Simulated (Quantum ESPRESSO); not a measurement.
Worked example: self-consistent single point of a (001) slab of SrTe (cut from a parent of space group no. 225; 4 atoms in the cell) in Quantum ESPRESSO.

Level of theory: PBE, GBRV 1.5 ultrasoft (PBE) pseudopotentials (plane waves; Quantum ESPRESSO).

The change in words: vacuum of 6 angstrom (first run: 14 Å); tstress: true → default; tefield: default → true; dipfield: default → true; edir: default → 3; emaxpos: default → 0.97; eopreg: default → 0.05; and 1 further keys. Reference geometry:
```yaml
crystal:
  lattice:
    - [4.72346, 0.00000, 0.00000]
    - [0.00000, 4.72346, 0.00000]
    - [0.00000, 0.00000, 17.33999]
  atoms:
    - { symbol: Sr, position: [0.00000, 0.00000, 0.59631] }
    - { symbol: Sr, position: [0.50000, 0.50000, 0.40369] }
    - { symbol: Te, position: [0.50000, 0.50000, 0.59631] }
    - { symbol: Te, position: [0.00000, 0.00000, 0.40369] }
```

Reference input (self-consistent single point, DFT, PBE, plane waves, GBRV 1.5 ultrasoft (PBE) pseudopotentials): ecutwfc = 40 Ry; ecutrho = 200 Ry; occupations = smearing; smearing = fd; degauss = 0.0036749 Ry; mixing_mode = local-TF; potentials = {Sr: sr_pbe_v1.uspp.F.UPF, Te: te_pbe_v1.uspp.F.UPF}; K_POINTS = automatic 3 3 1 0 0 0; conv_thr = 1e-09 Ry; mixing_beta = 0.2. This run's input differs from it in these lines:

```diff
@@ -6,3 +6,4 @@
  tprnfor = .true.
- tstress = .true.
+ tefield = .true.
+ dipfield = .true.
 /
@@ -11,3 +12,3 @@
  A = 4.7234590000
- C = 17.3399890000
+ C = 9.3399940000
  nat = 4
@@ -19,2 +20,6 @@
  degauss = 0.0036749
+ edir = 3
+ emaxpos = 0.970
+ eopreg = 0.05
+ eamp = 0.0
 /
@@ -29,6 +34,6 @@
 ATOMIC_POSITIONS {crystal}
-Sr    0.0000000000    0.0000000000    0.5963090000
-Sr   -0.5000000000    0.5000000000    0.4036910000
-Te   -0.5000000000    0.5000000000    0.5963090000
-Te    0.0000000000    0.0000000000    0.4036910000
+Sr    0.0000000000    0.0000000000    0.6788010000
+Sr    0.5000000000    0.5000000000    0.3211990000
+Te    0.5000000000    0.5000000000    0.6788010000
+Te    0.0000000000    0.0000000000    0.3211990000
 K_POINTS {automatic}
```

The program printed (abridged):

```
     Self-consistent Calculation

     iteration #  1     ecut=    40.00 Ry     beta= 0.20

---- Real-time Memory Report at c_bands before calling an iterative solver
           254 MiB given to the printing process from OS
            55 MiB allocation reported by mallinfo(arena+hblkhd)
------------------

     negative rho (up, down):  1.279E-01 0.000E+00

     Adding external electric field

     Computed dipole along edir(3) :
        Elec. dipole          0.0244 Ry au,          0.0619 Debye
        Ion. dipole           0.0252 Ry au,          0.0641 Debye
        Dipole                0.0969 Ry au,          0.2464 Debye
   [... lines left out ...]
           296 MiB given to the printing process from OS
            90 MiB allocation reported by mallinfo(arena+hblkhd)
------------------

     negative rho (up, down):  1.323E-01 0.000E+00

     Adding external electric field

     Computed dipole along edir(3) :
        Elec. dipole          0.0251 Ry au,          0.0638 Debye
        Ion. dipole           0.0252 Ry au,          0.0641 Debye
        Dipole                0.0139 Ry au,          0.0353 Debye
        Dipole field          0.0001 Ry au,

        Potential amp.       -0.0042 Ry
        Total length         16.7675 bohr
     End of self-consistent calculation

     the Fermi energy is     3.7409 ev

!    total energy              =    -193.73684540 Ry
     estimated scf accuracy    <          2.2E-10 Ry
     smearing contrib. (-TS)   =      -0.00000000 Ry
     internal energy E=F+TS    =    -193.73684540 Ry

     electric field correction =       0.00000172 Ry

     convergence has been achieved in  19 iterations

     negative rho (up, down):  1.323E-01 0.000E+00

     Forces acting on atoms (cartesian axes, Ry/au):

     atom    1 type  1   force =     0.00000007   -0.00000013   -0.01311973
     atom    2 type  1   force =    -0.00000022    0.00000007    0.01257955
     atom    3 type  2   force =     0.00000001    0.00000007    0.00846450
     atom    4 type  2   force =     0.00000014   -0.00000001   -0.00792431

     Total force =     0.021560     Total SCF correction =     0.000013

   JOB DONE.
```

The run converged in 19 iterations. Against the reference run the free energy rises by 8.7 meV/atom, the largest force goes from 0.327 to 0.337 eV/Å and the gap on the mesh goes from 2.044 to 1.970 eV. The change in the largest force isn't a physical trend: the slab's two faces are equivalent by symmetry and it has no net dipole, yet the two Sr atoms feel 0.337 and 0.323 eV/Å. This run's FFT grid is 45 × 45 × 80, and the odd number of points in the plane breaks the symmetry that swaps the faces, since it includes a shift by half a cell. That mismatch, like the small dipole in the log, is a numerical artefact. The reference run's grid is 48 × 48 × 150, so the changes in energy and gap also mix the grid's effect with that of the vacuum.

The starting cell has typed, rounded lattice constants, without a prior relaxation at this level. The slab is cut from that crystal, and its faces are unrelaxed. Its lattice was rescaled by up to half a per cent. Spin-orbit coupling is off. Spin polarisation is off, though cut faces can carry moments; a gap of a slab can lie between surface states.

Cost on one core of a shared machine: roughly 60 s.
